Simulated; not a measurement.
A set of cells, compared by their band gap.

Cell A: C (diamond, Fd-3m), 2 atoms in the cell, k-point mesh 16×16×16 on the run's own vectors.
```yaml
crystal:
  lattice:
    - [0.00000, 1.78579, 1.78579]
    - [1.78579, 0.00000, 1.78579]
    - [1.78579, 1.78579, 0.00000]
  atoms:
    - { symbol: C, position: [0.25000, 0.25000, 0.25000] }
    - { symbol: C, position: [0.00000, 0.00000, 0.00000] }
```

Cell B: BN (zinc blende, F-43m), 2 atoms in the cell, k-point mesh 16×16×16 on the run's own vectors.
BN is modelled in the cubic space group F-43m (No. 216), the zinc blende structure, Pearson symbol cF8. Lattice parameters: a = b = c = 3.625 Å, α = β = γ = 90.00°. B on 4a is surrounded by 4 N at 1.570 Å (tetrahedral). N on 4d has 4 B at 1.570 Å (tetrahedral). (Neighbours: up to the widest gap in distance over summed covalent radii, below 1.35, at either atom.)
(The calculation used a cell of 2 atoms; values per cell refer to that cell.)

Cell C: BeO (wurtzite, P6₃mc), 4 atoms in the cell, k-point mesh 18×18×8 on the run's own vectors.
Space group P6₃mc (No. 186); a = b = 2.7118 Å, c = 4.4045 Å, α = β = 90.00°, γ = 120.00°

```tsv
atom	site	symmetry	x	y	z
Be	2b	3m.	0.6667	0.3333	0.4999
O	2b	3m.	0.3333	0.6667	0.3776
```

Computed with an electronic-structure code (plane waves, PAW), the program's default PAW set, cutoff 420 eV, 500 eV for r2SCAN. The structures are at rest with PBE; other levels are single points on them. Neutral cells; Fermi-Dirac smearing of at most 0.05 eV in the solids, energies taken to zero width. The lattices are those relaxed with PBE, so at other levels the solids can be strained, which adds to the spread. A dispersion term ran beside these levels; it doesn't touch the electrons. Gaps are highest filled to lowest empty Kohn-Sham level on the run's k-point mesh, states of defects and surfaces included; edges off the mesh make the true gap smaller, and under 0.08 eV counts as none.

**Question.** What does r2SCAN give for the band gap of each cell (eV)?

**Answer.** 
```csv
system,r2SCAN
A,4.34 (indirect)
B,4.99 (indirect)
C,8.29 (direct)
```

With r2SCAN the value is lowest for A and highest for C.

**Question.** Does the picture change with the functional?

**Answer.** 
| cell | PBE |
|---|---|
| A | 4.13 (indirect) |
| B | 4.46 (indirect) |
| C | 7.45 (direct) |

With PBE the value is lowest for A and highest for C.

The program is a quantum-chemistry and plane-wave code.
